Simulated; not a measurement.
rock-salt LiF, cell Li32F32, at 100 K and a fixed volume of 8.42 Å³/atom (total pressure 1.0 GPa in the classical run, on this k-sampling). Calculation: PBE (plane waves, PAW). k-points: Γ only. The nuclei were sampled twice by Langevin dynamics: as classical particles (2.3 ps), and as quantum particles by path-integral MD with a ring of 12 beads (0.4 ps). The classical run's thermal shifts were scaled from its mean of 98 K to the target. k_BT = 8.6 meV.

### Question
Are classical nuclei good enough here for the energy, the pressure and the atoms' spread?

### Answer
The quantum kinetic energy is 2.35 times 3k_BT/2; the total energy differs by about +35 meV/atom and the pressure by +0.99 ± 0.03 GPa. U_iso of F goes from 0.0022 Å² to 0.0037 Å²; U_iso of Li goes from 0.0035 Å² to 0.0076 Å². Classical nuclei miss much here.
